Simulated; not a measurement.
Cell and atoms of amorphous Si$_{32}$O$_{32}$: The frame is taken from the quench, at a set temperature of 300 K (mean kinetic temperature of the stretch 355 K), run with the CHGNet potential and a short-range wall. O atoms were pushed apart under 1.9 Å during the dynamics, to hinder bonds among them. The volume is set by the preparation, not predicted. It is a model cell: composition and starting density were chosen by hand, and all elements were melted together. Formal charges leave 64 electrons over. Levels lie close to the Fermi energy in this frame, and no moments were tried. The stretch lasted under a few ps.

```xyz
64
Lattice="10.2630 0.0000 0.0000 0.0000 10.2630 0.0000 0.0000 0.0000 10.2630" Properties=species:S:1:pos:R:3 pbc="T T T"
Si     2.0254     5.1626    10.0251
Si     9.2246     8.0356     2.7564
Si     5.4205     7.6357     7.3125
Si     7.2616     2.1267     4.9622
Si     1.5133     2.2368     5.0158
Si     4.3924     2.9085     7.6749
Si     0.3770     5.6720     5.3311
Si     0.8379     0.4609     0.0136
Si     7.4003     2.6970     0.7619
Si     4.9597     0.6056     5.6288
Si     7.0595     0.2961     6.5011
Si     3.0041     7.9332     1.1496
Si     8.4570     3.4982     2.7958
Si     7.8527     8.9872     0.0860
Si     4.6132     0.7931     1.8302
Si     0.5551     0.2513     3.1487
Si     3.9118     7.9532     4.3773
Si     9.5737     3.1481     6.6162
Si     5.1889     2.8836     4.4268
Si     4.2955     2.9204    10.0851
Si     9.5031     3.2672     9.8857
Si     5.6765     9.5966    10.1882
Si     7.4471     4.1906     7.6571
Si     1.9500     9.6058     7.6772
Si     5.2120     9.8637     7.9596
Si     6.0580     7.4715     1.6443
Si     9.1273     9.0815     8.1918
Si     6.4982     4.9107     3.3677
Si     2.8548     5.5669     7.1401
Si     7.8107     7.1547     5.1659
Si     0.0193     5.0173     3.1103
Si     7.6080     7.3130     8.3880
O      8.7578     3.2173     8.1533
O      3.7830     1.6164     0.4987
O      8.0423     8.2277     3.8985
O      0.1587     4.5505     6.5901
O      8.4596     2.1340     3.7933
O      7.9184     3.4632     6.0561
O      1.1288     0.4936     1.6115
O      3.2377     4.0692     0.1846
O      0.3245     8.9044     3.3563
O      8.7899     8.6740     1.3322
O      4.6269     7.7547     0.7506
O      4.4471     9.4769     4.7596
O      1.9404     6.1042     5.7998
O      4.5864     1.9850     2.9756
O      7.7369     5.7262     7.8559
O      9.3688     6.6600     5.5172
O      0.0943     1.8316     9.8224
O      3.3651     4.0438     6.9887
O      5.7164     5.9679     2.2851
O      7.0997     5.7176     4.6523
O      0.4682     8.8449     8.0038
O      2.0923     0.1584     9.2733
O      0.1987     1.9108     6.0380
O      2.1849     5.8984     8.5423
O      2.1481     6.4864     0.8091
O      5.9355     3.7178     7.6351
O      0.5824     4.3258    10.0104
O      4.2142     6.5212     7.0971
O      3.1925     7.9557     2.8486
O      9.5938     6.4292     2.5574
O      5.9287     3.3264     0.1493
O      1.5867     0.7986     4.3253
```

These are PBE, scalar-relativistic without spin-orbit coupling (plane waves to 420 eV, PAW) values and carry that method's errors. Sampling: the zone centre alone; Fermi-Dirac width 0.02 eV; no spin polarisation. One k-point is coarse where levels lie close to the Fermi energy, as here: forces can move by some tenths of an eV/Å on a denser mesh.

Problem. What static pressure (without the ions' kinetic part) does the frame have on this sampling and cutoff?

Solution. -5.5 kbar

Problem. Which atoms bear the largest forces, and how large is the r.m.s. force component?

Solution. O34 (3.24 eV/Å along [0.13, -0.72, 0.68]), Si20 (3.01 eV/Å along [0.65, 0.57, -0.50]), Si29 (2.93 eV/Å along [0.23, 0.57, -0.79]), Si23 (2.67 eV/Å along [-0.62, -0.30, -0.73]), O40 (2.66 eV/Å along [-0.58, 0.80, -0.13]), Si14 (2.62 eV/Å along [-0.05, -0.43, -0.90]), O55 (2.40 eV/Å along [-0.71, 0.24, 0.66]), O42 (2.17 eV/Å along [0.61, 0.08, 0.79]). The r.m.s. component is 0.93 eV/Å.
